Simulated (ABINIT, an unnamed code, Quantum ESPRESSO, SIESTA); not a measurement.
SiO2 (P4_2/mnm, 6 atoms in the cell) computed with different codes at matched settings

Relaxation of cell and atoms.

```xyz
6
Lattice="4.1621 0.0000 0.0000 0.0000 4.1621 0.0000 0.0000 0.0000 2.6482" Properties=species:S:1:pos:R:3 pbc="T T T"
Si     2.0810     2.0810     1.3241
Si     0.0000     0.0000     0.0000
O      2.8850     2.8850     0.0000
O      1.2771     1.2771     0.0000
O      3.3581     0.8039     1.3241
O      0.8039     3.3581     1.3241
```

Shared settings, as the unnamed code writes them: kpoints.mp_grid.grid = 4 4 6; scf.occupations.method = fixed. Potentials and cutoffs stand in the table.

| code | model | final volume (Å³/atom) | gap on the mesh (eV) | cutoff |
|---|---|---|---|---|
| ABINIT | PBE, PAW (JTH v2.0 PBE PAW) | 7.99 | 5.114 | 24 Ha |
| SIESTA | GGA PBE, numerical atomic orbitals DZP, PseudoDojo PBE standard norm-conserving potentials (rewritten from UPF to PSML) | 8.13 | 4.740 | grid 350 Ry |
| unnamed code | PBE, PAW files | 8.04 | 5.052 | default |
| Quantum ESPRESSO | PBE, PSlibrary PAW (PBE) pseudopotentials | 8.04 | 5.027 | 55 Ry |

Gaps are read on the mesh.

The spread over the programs that give each value: final volume within 0.14 Å³/atom; gap on the mesh within 0.374 eV.

SIESTA uses small atom-centred bases, whose incompleteness enters pressures, forces and empty levels differently from a plane-wave cutoff. The programs treat the finite-basis stress differently while the cell relaxes: the unnamed code adds an estimate of it, ABINIT smooths its cutoff (ecutsm).

The starting cell comes from a database of computed structures (which also holds hypothetical and non-ambient phases and stackings), without a prior relaxation at this level. Its lattice was rescaled by a random factor within 2.5 % of one.

Left out of this page: GPAW (not drawn, or without a comparable value); CP2K (stopped by limits of time or memory).

Keys are those of the unnamed code.
